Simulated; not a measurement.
# Run on a (110) slab of Tc (cut from a parent of space group no. 194; 10 atoms in the cell): self-consistent single point

Method: PBE, PAW files (plane waves).

This input was run:

Input:
```yaml
crystal:
  lattice:
    - [4.350951, 0.000000, 0.000000]
    - [0.000000, 4.692497, 0.000000]
    - [0.000000, 0.000000, 21.473200]
  atoms:
    - { symbol: Tc, position: [0.750000, 0.583333, 0.372557] }
    - { symbol: Tc, position: [0.250000, 0.916667, 0.372557] }
    - { symbol: Tc, position: [0.750000, 0.083333, 0.436279] }
    - { symbol: Tc, position: [0.250000, 0.416667, 0.436279] }
    - { symbol: Tc, position: [0.750000, 0.583333, 0.500000] }
    - { symbol: Tc, position: [0.250000, 0.916667, 0.500000] }
    - { symbol: Tc, position: [0.750000, 0.083333, 0.563721] }
    - { symbol: Tc, position: [0.250000, 0.416667, 0.563721] }
    - { symbol: Tc, position: [0.750000, 0.583333, 0.627443] }
    - { symbol: Tc, position: [0.250000, 0.916667, 0.627443] }
basis:
  ecutwfc: 500.0
kpoints:
  mp_grid:
    grid: [5, 5, 1]
hamiltonian:
  xc: pbe
  pseudopotentials:
    paw: { folder: ./paw }
    kind: paw
efield:
  axis: 3
  dipole_correction: true
scf:
  occupations:
    method: cold
    width: 0.2
output:
  forces: true
  eigenvalues: true
```

The program printed (abridged):

```
WARN dft: RAYON_NUM_THREADS=1 ignored (pool sized by the plan → 1); use --threads N
Pseudopotentials: kind: paw
Pseudopotential: Tc, paw, valence charge 15
Crystal: 10 atoms, lattice volume = 438.415 Å³
Basis set: ecut = 500 eV, 11105 PW (Γ), exchange–correlation on 64×72×320 points (8 copies of the dense FFT grid, shifted against one another)
Bands: 90, of which v1, the nominal top of the filled ones, is band 75 counted from 1 (74 counted from 0)
Symmetry: 4 space group operations
k-points: 9 of 25
Initial density: superposition of atomic densities (neutral atoms: chi_scale 0, normalization atom)
Initial wavefunctions: pseudopotential atomic-orbital guess
Eigensolver: davidson
Functional: x = pbe(κ = 0.804, μ = 0.2195149727645171), c = pbe(β = 0.06672455060314922)
SCF iter   1: F=—  HF=-53982.659742 eV  |F-HF|=—  |Δ(HF+E_count)|=         —  Δρ=5.59e-2  dr2=1.22e2  ethr=3.10e-3  p=0.000 e·Å  D=8.11e-14 V/Å  ΔV_dip=-0.00 eV  dr2_dipole=3.20e-10  V_vac-E_F(+/−)=8.56/8.56 eV  ⟨swp⟩=8.9  Hψ=4007  notcnv=0
all-band conjugate gradients solve this SCF's bands
efield: sawtooth ramp at fractional position 0.9500 (placed from the atoms, in the widest stretch of the axis that holds none …
preconditioner: auto → LDOS
SCF iter   2: F=—  HF=-53977.758556 eV  |F-HF|=—  |Δ(HF+E_count)|=    4.90e0  S|Δr|=    0.00e0  Δρ=6.01e-2  dr2=1.00e2  ethr=3.10e-3  p=0.000 e·Å  D=3.85e-6 V/Å  ΔV_dip=-0.00 eV  dr2_dipole=3.57e-9  V_vac-E_F(+/−)=2.44/2.44 eV  ⟨swp⟩=4.4  Hψ=2134  [...]
SCF iter   3: F=—  HF=-53973.127580 eV  |F-HF|=—  |Δ(HF+E_count)|=    4.63e0  S|Δr|=    0.00e0  Δρ=8.50e-3  dr2=2.89e0  ethr=3.10e-3  p=0.000 e·Å  D=6.06e-6 V/Å  ΔV_dip=-0.00 eV  dr2_dipole=1.00e-10  V_vac-E_F(+/−)=5.31/5.31 eV  ⟨swp⟩=4.6  Hψ=1918  [...]
SCF iter   4: F=—  HF=-53972.859366 eV  |F-HF|=—  |Δ(HF+E_count)|=   2.68e-1  S|Δr|=    0.00e0  Δρ=2.65e-3  dr2=4.64e-2  ethr=1.92e-3  p=0.000 e·Å  D=3.66e-6 V/Å  ΔV_dip=-0.00 eV  dr2_dipole=3.92e-9  V_vac-E_F(+/−)=4.42/4.42 eV  ⟨swp⟩=2.2  Hψ=1179  [...]
SCF iter   5: F=—  HF=-53972.856022 eV  |F-HF|=—  |Δ(HF+E_count)|=   3.34e-3  S|Δr|=    0.00e0  Δρ=1.02e-3  dr2=2.38e-2  ethr=3.09e-5  p=0.000 e·Å  D=3.12e-6 V/Å  ΔV_dip=-0.00 eV  dr2_dipole=1.01e-9  V_vac-E_F(+/−)=4.33/4.33 eV  ⟨swp⟩=2.9  Hψ=1585  [...]
SCF iter   6: F=—  HF=-53972.855129 eV  |F-HF|=—  |Δ(HF+E_count)|=   8.93e-4  S|Δr|=    0.00e0  Δρ=2.24e-4  dr2=5.21e-4  ethr=1.59e-5  p=0.000 e·Å  D=4.91e-7 V/Å  ΔV_dip=-0.00 eV  dr2_dipole=1.06e-10  V_vac-E_F(+/−)=4.34/4.34 eV  ⟨swp⟩=2.0  Hψ=889  [...]
SCF iter   7: F=—  HF=-53972.855199 eV  |F-HF|=—  |Δ(HF+E_count)|=   7.00e-5  S|Δr|=    0.00e0  Δρ=1.00e-4  dr2=3.78e-4  ethr=3.48e-7  p=0.000 e·Å  D=8.58e-8 V/Å  ΔV_dip=-0.00 eV  dr2_dipole=1.71e-12  V_vac-E_F(+/−)=4.33/4.33 eV  ⟨swp⟩=2.6  Hψ=1399  [...]
SCF iter   8: F=—  HF=-53972.855187 eV  |F-HF|=—  |Δ(HF+E_count)|=   1.19e-5  S|Δr|=    0.00e0  Δρ=2.22e-5  dr2=3.36e-6  ethr=2.52e-7  p=0.000 e·Å  D=5.66e-8 V/Å  ΔV_dip=-0.00 eV  dr2_dipole=6.75e-14  V_vac-E_F(+/−)=4.31/4.31 eV  ⟨swp⟩=2.0  Hψ=998  [...]
SCF iter   9: F=—  HF=-53972.855623 eV  |F-HF|=—  |Δ(HF+E_count)|=   4.36e-4  S|Δr|=    0.00e0  Δρ=8.05e-6  dr2=7.04e-7  ethr=2.24e-9  p=0.000 e·Å  D=1.73e-8 V/Å  ΔV_dip=-0.00 eV  dr2_dipole=2.57e-12  V_vac-E_F(+/−)=4.31/4.31 eV  ⟨swp⟩=3.2  Hψ=1575  [...]
SCF iter  10: F=-53972.855624 eV  HF=-53972.855624 eV  |F-HF|=1.75e-8  |Δ(HF+E_count)|=   1.03e-7  S|Δr|=    0.00e0  Δρ=1.72e-6  dr2=9.83e-9  ethr=6.67e-11  p=-0.000 e·Å  D=-9.84e-9 V/Å  ΔV_dip=0.00 eV  dr2_dipole=4.89e-13  V_vac-E_F(+/−)=4.31/4.31 [...]
SCF 1 converged in 10 iterations: F = -53972.855624 eV  dr2 = 9.83e-9
SCF converged after 10 iterations
Stability not checked (fill_not_monotonic)
Free energy (F): -53972.855624 eV
Harris-Foulkes:  -53972.855624 eV  (|F-HF|=1.75e-8)
Internal energy: -53972.845830 eV  (E = F + TS)
E sigma→0 (E₀):  -53972.852359 eV
Entropy (-TS):   -0.009794 eV (-0.979 meV/atom)
Fermi energy:    4.557024 eV
Dipole field:    D = 0.000001 V/Å  (p = 0.000002 e·Å, saw-weighted, corrected)
Work function:   Φ+ = 4.3119 eV   Φ− = 4.3119 eV
Levels:          The Fermi level and band energies are counted from a zero that moves with the ramp; work functions are not
--- Per-component energies (eV) ---
  E_band       = -3166.508000
  E_kinetic    = 6226.166600
  E_local      = -178442.615548  (includes V_loc(G=0)·N_el)
  E_nonlocal   = 2861.236636
  E_hartree    = 85163.177410
  E_xc         = -2384.344086
  E_vxc        = -2934.927025  (∫ρ·V_xc dr)
  E_paw        = -32782.596089  (= ΣΔE_a)
  E_vpaw       = -1202.713110  (= ΣTr[D̂ρ^β])
  E_aug_tail   = -0.000285  (compensation charges beyond the density's cutoff)
  E_efield     = 0.000000  (sawtooth field / dipole correction)
  E_vefield    = 0.000000  (∫n·V_field dr)
  E_ewald      = 65386.129533
  E_smearing   = -0.009794  (= −TS)
  E_closure    = 0.000000  (closes the sum)
  Σ components = -53972.855624   (vs F -53972.855624, Δ=0.00e0)
--- Forces (eV/Å), atoms counted from 1 ---
  atom   1  Tc     0.00000000     0.76176170     0.84094003
  atom   2  Tc     0.00000000    -0.76176170     0.84094003
  atom   3  Tc     0.00000000    -0.60668661    -0.70424354
  atom   4  Tc     0.00000000     0.60668661    -0.70424354
  atom   5  Tc     0.00000000    -0.07214397     0.00000037
  atom   6  Tc     0.00000000     0.07214397     0.00000037
  atom   7  Tc     0.00000000    -0.60668696     0.70424333
  atom   8  Tc     0.00000000     0.60668696     0.70424333
  atom   9  Tc     0.00000000     0.76176169    -0.84094091
  atom  10  Tc     0.00000000    -0.76176169    -0.84094091
  max |Σ_I F_I| component: 1.46e-6 eV/Å
--- Band table (eV; the first three rows and the last of 9) ---
  k-point 0: bands = ["-62.4529", "-62.3371", "-62.2335", "-62.2214", "-62.2091", "-62.1947", "-62.1542", "-62.1513", "-62.1147", "-62.1087", "-35.0730", "-34.8797", "-34.8046", "-34.7126", "-34.6526", "-34.5945", "-34.5629", "-34.5245", "-34.4890", [...]
  k-point 1: bands = ["-62.4350", "-62.3268", "-62.2628", "-62.2176", "-62.2077", "-62.2011", "-62.1562", "-62.1539", "-62.1101", "-62.1069", "-35.0322", "-34.8062", "-34.7794", "-34.7755", "-34.7048", "-34.5863", "-34.5711", "-34.5404", "-34.4812", [...]
  k-point 2: bands = ["-62.3868", "-62.3218", "-62.3029", "-62.2366", "-62.2152", "-62.1852", "-62.1640", "-62.1561", "-62.1055", "-62.1052", "-34.9177", "-34.8433", "-34.7619", "-34.7499", "-34.6986", "-34.6410", "-34.6171", "-34.5606", "-34.5421", [...]
  k-point 8: bands = ["-62.3193", "-62.2739", "-62.2594", "-62.2554", "-62.2294", "-62.2263", "-62.1690", "-62.1660", "-62.1440", "-62.1394", "-34.9804", "-34.9209", "-34.9093", "-34.8639", "-34.7686", "-34.7445", "-34.5683", "-34.5656", "-34.5267", [...]
```

The run converged in 10 iterations.

The starting cell comes from a database of computed structures (which also holds hypothetical and non-ambient phases and stackings), without a prior relaxation at this level. The slab is cut from that crystal, and its faces are unrelaxed. Its lattice was rescaled in the plane by a random factor within 2.5 % of one. Spin polarisation is off. Forces in this geometry exceed 1 eV/Å.

Cost on one core of a shared machine: roughly 40 s.
